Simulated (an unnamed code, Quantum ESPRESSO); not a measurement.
A Quantum ESPRESSO input for a self-consistent single point of Zr3Au (Pm-3n, 8 atoms in the cell) (DFT, PBEsol, plane waves, GBRV 1.5 ultrasoft (PBESOL) pseudopotentials):

```fortran
&control
    calculation = 'scf'
    outdir = './work'
    pseudo_dir = './'
    tprnfor = .true.
    tstress = .true.
/
&system
    ibrav = 0
    nat = 8
    ntyp = 2
    ecutwfc = 40
    ecutrho = 320
    occupations = 'smearing'
    smearing = 'fermi-dirac'
    degauss = 0.0073499
/
&electrons
    conv_thr = 1e-10
    mixing_beta = 0.7
/
ATOMIC_SPECIES
Zr    91.2240  zr_pbesol_v1.uspp.F.UPF
Au   196.9666  au_pbesol_v1.uspp.F.UPF
ATOMIC_POSITIONS crystal
Zr    0.5000000000    0.2500000000    0.0000000000
Zr    0.5000000000    0.7500000000    0.0000000000
Zr    0.2500000000    0.0000000000    0.5000000000
Zr    0.7500000000    0.0000000000    0.5000000000
Zr    0.0000000000    0.5000000000    0.2500000000
Zr    0.0000000000    0.5000000000    0.7500000000
Au    0.5000000000    0.5000000000    0.5000000000
Au    0.0000000000    0.0000000000    0.0000000000
K_POINTS automatic
5 5 5  0 0 0
CELL_PARAMETERS bohr
  10.2708958134     0.0000000000     0.0000000000
   0.0000000000    10.2708958134     0.0000000000
   0.0000000000     0.0000000000    10.2708958134
```

### Question
Give the unnamed-code input for the same structure, mesh, smearing and functional.

### Answer
One input that does it (others would too):

Unnamed-code input:
```yaml
crystal:
  lattice:
    - [5.43512400, 0.00000000, 0.00000000]
    - [0.00000000, 5.43512400, 0.00000000]
    - [0.00000000, 0.00000000, 5.43512400]
  atoms:
    - { symbol: Zr, position_ang: [2.71756200, 1.35878100, 0.00000000] }
    - { symbol: Zr, position_ang: [2.71756200, 4.07634300, 0.00000000] }
    - { symbol: Zr, position_ang: [1.35878100, 0.00000000, 2.71756200] }
    - { symbol: Zr, position_ang: [4.07634300, 0.00000000, 2.71756200] }
    - { symbol: Zr, position_ang: [0.00000000, 2.71756200, 1.35878100] }
    - { symbol: Zr, position_ang: [0.00000000, 2.71756200, 4.07634300] }
    - { symbol: Au, position_ang: [2.71756200, 2.71756200, 2.71756200] }
    - { symbol: Au, position_ang: [0.00000000, 0.00000000, 0.00000000] }
kpoints:
  mp_grid: { grid: [5, 5, 5] }
hamiltonian:
  xc: pbesol
  pseudopotentials: { paw: { folder: ./paw }, kind: paw }
scf:
  occupations: { method: fermi_dirac, width: 0.1 }
output:
  forces: true
  eigenvalues: true
  stress: true
```

Basis, cutoffs, solver keys and any potentials are the target program's own. This input uses DFT, PBEsol, plane waves, PAW files made with PBE. Both were run: pressure 0.81 GPa in Quantum ESPRESSO and 0.96 in the unnamed code. The unnamed code's pressure is the one without its finite-basis correction.

On the unnamed code: the starting cell comes from a database of computed structures (which also holds hypothetical and non-ambient phases and stackings), without a prior relaxation at this level. Its lattice was rescaled by a random factor within 2.5 % of one. For this run, on top of that: lattice scaled by 0.98.

On Quantum ESPRESSO: the starting cell comes from a database of computed structures (which also holds hypothetical and non-ambient phases and stackings), without a prior relaxation at this level. Its lattice was rescaled by a random factor within 2.5 % of one. For this run, on top of that: lattice scaled by 0.98.
